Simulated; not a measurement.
Antifluorite K2O, treated with PBE-D4 (plane waves, PAW).

Excerpt of the program's output:

```
Crystal: 3 atoms, lattice volume = 67.838 Å³
Basis set: ecut = 520 eV, 1837 PW (Γ), exchange–correlation on 72×72×72 points (8 copies of the dense FFT grid, shifted against one another)
Bands: 16, of which v1, the nominal top of the filled ones, is band 12 counted from 1 (11 counted from 0)
Symmetry: 48 space group operations
Space group: Fm-3m (ITA 225), of the structure as read, at distance tolerance 4.1e-5 Å
k-points: 47 of 1000
Functional: x = pbe(κ = 0.804, μ = 0.2195149727645171), c = pbe(β = 0.06672455060314922)
SCF iter   1: F=—  HF=-3643.825815 eV  |F-HF|=—  |Δ(HF+E_count)|=         —  Δρ=2.14e-3  dr2=3.34e-3
SCF iter   2: F=—  HF=-3643.826707 eV  |F-HF|=—  |Δ(HF+E_count)|=   8.91e-4  Δρ=3.26e-3  dr2=7.57e-3
  ...
SCF iter   8: F=—  HF=-3643.825969 eV  |F-HF|=—  |Δ(HF+E_count)|=   1.33e-9  Δρ=9.62e-7  dr2=8.07e-10
SCF iter   9: F=-3643.825969 eV  HF=-3643.825969 eV  |F-HF|=4.55e-12  |Δ(HF+E_count)|=  6.73e-11  Δρ=9.02e-8  dr2=8.29e-12
SCF 1 converged in 9 iterations: F = -3643.825969 eV  dr2 = 8.29e-12
SCF converged after 9 iterations
Free energy (F): -3643.825969 eV
Internal energy: -3643.825969 eV  (E = F + TS)
E sigma→0 (E₀):  -3643.825969 eV
Fermi energy:    5.658490 eV
--- Forces (eV/Å), atoms counted from 1 ---
  atom   1  K     -0.00000000    -0.00000000    -0.00000000
  atom   2  K      0.00000000    -0.00000000     0.00000000
  atom   3  O     -0.00000000     0.00000000    -0.00000000
--- Stress (GPa, compression-positive) ---
       -0.534234       0.000000      -0.000000
       -0.000000      -0.534234      -0.000000
        0.000000      -0.000000      -0.534234
  P = ⅓ Tr σ = -0.5342 GPa (-5.342 kbar)
```

Problem. Write an input file that could have produced this run (the log leaves some choices open).

Solution. This is not unique; one that fits is 
Input:
```yaml
crystal:
  lattice:
    - [0.0, 3.2370373786, 3.2370373786]
    - [3.2370373786, 0.0, 3.2370373786]
    - [3.2370373786, 3.2370373786, 0.0]
  atoms:
    - { symbol: K, position: [0.25, 0.25, 0.25] }
    - { symbol: K, position: [0.75, 0.75, 0.75] }
    - { symbol: O, position: [0.0, 0.0, 0.0] }
basis:
  ecutwfc: 520
  ecutrho_ratio: 4
  xc_grid: 2
kpoints:
  mp_grid: { grid: [10, 10, 10] }
hamiltonian:
  xc: pbe
  dispersion: d4
  pseudopotentials: { kind: paw }
scf:
  occupations: { method: fermi_dirac, width: 0.01 }
  convergence: { dr2_threshold: 0.0000000003 }
output:
  forces: true
  stress: true
  eigenvalues: true
```

The cell is one volume of an energy–volume scan, off the minimum.
